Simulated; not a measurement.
The parent structure is BaZrO3 in the cubic perovskite structure (space group Pm-3m, No. 221).

```
CELL_PARAMETERS angstrom
      4.22716     0.00000     0.00000
      0.00000     4.22716     0.00000
      0.00000     0.00000     4.22716
ATOMIC_POSITIONS crystal
  Ba 0.00000 0.00000 0.00000
  Zr 0.50000 0.50000 0.50000
  O  0.50000 0.00000 0.50000
  O  0.00000 0.50000 0.50000
  O  0.50000 0.50000 0.00000
```

Cartesian axes are those of the cell as printed.

Computed with Kohn–Sham DFT with the PBE functional, run with PAW and 420 eV plane waves, no SOC.

Strains are applied to the cell and any free atomic positions relax.

One change was made to it. Results:

The energy grows by 14 meV/atom; the band gap drops by 0.04 eV, from 3.18 eV to 3.14 eV.

**Question.** Which of these changes matches the shifts?
A) uniaxial strain ε_zz = −3.00 %
B) uniaxial strain ε_zz = −2.40 %
C) uniaxial strain ε_zz = −0.60 %

**Answer.** A, uniaxial strain ε_zz = −3.00 %. For comparison, the energy relative to the base in the other runs: uniaxial strain ε_zz = −2.40 % gives +8.6 meV/atom; uniaxial strain ε_zz = −0.60 % gives +0.5 meV/atom.

Whether these cells are dynamically stable was not tested.
